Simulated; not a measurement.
## A computed series for MgTe: response to strain

Start from MgTe in the wurtzite structure (space group P6_3mc, No. 186; a = 4.5614 Å, c = 7.4119 Å).

Strains are applied to the cell and any free atomic positions relax.

Method: PBEsol (plane waves to 420 eV, PAW, no SOC).

Notes on the quantities. pressure: mean of the normal stresses, compression positive.

| isotropic strain (%) | pressure (GPa) |
|---|---|
| -3 | 4.0 |
| -2.4 | ? |
| -1.8 | 2.2 |
| -1.2 | 1.4 |
| -0.6 | 0.7 |
| 0 | 0.0 |

Fit P = P₀ − Bδ + Cδ² with δ = (1 + ε)³ − 1 to the rows shown and predict the withheld row.

Least squares on the printed values gives P₀ = 0.0 GPa, B = 34.9 GPa (at held cell shape), C = 123 GPa (largest residual 0.0 GPa); this predicts 3.1 GPa, and the run gives 3.1 GPa, in agreement.

No phonon test of stability was made.

The program is a first-principles code.
